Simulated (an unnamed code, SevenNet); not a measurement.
# How the volume per atom of CaTiO3 (Pnma, No. 62) moves with the method

No measured value is used here.

| level (code) | value (Å³/atom) |
|---|---|
| SevenNet-0 | 11.45 |
| SevenNet-l3i5 | 11.45 |
| LDA (unnamed code) | 10.68 |
| BLYP (unnamed code) | 11.68 |
| PBEsol (unnamed code) | 11.01 |
| PBEsol-D3(BJ) (unnamed code) | 10.79 |
| rVV10 (unnamed code) | 11.45 |

SevenNet-0, SevenNet-l3i5, LDA, BLYP, PBEsol, PBEsol-D3(BJ), rVV10: the relaxation could not lower the start's symmetry, so the cell can be a saddle point above a distorted one. The unnamed code's density-functional and Hartree–Fock values are scalar-relativistic unless marked +SOC, with PAW data made under PBE.

Machine-learned potentials (SevenNet-0, SevenNet-l3i5) are trained on DFT data: a solid inside that data is no test of them.

The unnamed code is a program for electronic structure.
